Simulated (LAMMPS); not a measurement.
Symmetric tilt boundaries about [11-2] in Ni (fcc) at 0 K, each the lowest of many starting structures.

Model: classical force field (static), pair style eam, the elements' _u3.eam files (universal-3 set of Foiles, Baskes and Daw) (LAMMPS).

```csv
rotation (°),energy,Σ,excess volume,plane
63,1.33 J/m²,11,0.34 Å,(714)
102,1.06 J/m²,5,0.31 Å,(5-12)
123,1.21 J/m²,35,0.30 Å,(13 -5 4)
```

The Σ7 (4-21) boundary (136°) is left out of the table: in one anneal it vanished and left a perfect crystal, at zero energy. Most of its other starts kept a boundary of 0.87 J/m².
